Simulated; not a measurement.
# CsPbBr3: response to strain

Take CsPbBr3 in the cubic perovskite structure (space group Pm-3m, No. 221) as the base.

```yaml
crystal:
  lattice:
    - [5.87207, 0.00000, 0.00000]
    - [0.00000, 5.87207, 0.00000]
    - [0.00000, 0.00000, 5.87207]
  atoms:
    - { symbol: Cs, position: [0.00000, 0.00000, 0.00000] }
    - { symbol: Pb, position: [0.50000, 0.50000, 0.50000] }
    - { symbol: Br, position: [0.50000, 0.00000, 0.50000] }
    - { symbol: Br, position: [0.00000, 0.50000, 0.50000] }
    - { symbol: Br, position: [0.50000, 0.50000, 0.00000] }
```

Cartesian axes are those of the cell as printed.

Strains are applied to the cell, with its other strains held at zero, and any free atomic positions relax.

Level of theory: PBEsol (PAW, scalar-relativistic without spin-orbit coupling).

Notes on the quantities. pressure: mean of the normal stresses, compression positive.

```tsv
case	hole mass	band gap	electron mass	pressure	volume per atom
base	0.13 mₑ (at R)	1.43 eV	–	0.00 GPa	40.50 Å³
uniaxial strain ε_zz = +0.60 %	–	1.43 eV	–	-0.12 GPa	40.74 Å³
uniaxial strain ε_zz = +1.20 %	0.15 mₑ along z, 0.14 mₑ across (at R)	1.42 eV	0.081 mₑ along z, 0.74 mₑ across (at R)	-0.24 GPa	40.98 Å³
uniaxial strain ε_zz = +1.80 %	0.16 mₑ along z, 0.14 mₑ across (at R)	1.42 eV	0.083 mₑ along z, 0.74 mₑ across (at R)	[?]	41.22 Å³
uniaxial strain ε_zz = +2.40 %	0.16 mₑ along z, 0.14 mₑ across (at R)	1.42 eV	0.085 mₑ along z, 0.74 mₑ across (at R)	-0.45 GPa	41.47 Å³
uniaxial strain ε_zz = +3.00 %	0.17 mₑ along z, 0.14 mₑ across (at R)	1.41 eV	0.087 mₑ along z, 0.74 mₑ across (at R)	[?]	41.71 Å³
```

Question: Some entries are withheld; estimate them.

Answer: 
- uniaxial strain ε_zz = +1.80 %, pressure: -0.35 GPa
- uniaxial strain ε_zz = +3.00 %, pressure: -0.55 GPa

Spin-orbit coupling, left out here, splits the Pb 6p states of the conduction-band edge: it would lower the gap strongly and make the electron masses far less anisotropic under strain. Masses are band curvatures over ±0.01 Å⁻¹ around the edge. R is the cubic label of k = (½, ½, ½), a point called A in the strained, tetragonal cells. Stability against distortions was not tested. Many cubic perovskites are stable only at high temperature; tilts and polar distortions were not tested. This is not the structure that CsPbBr3 has at room temperature and ambient pressure.
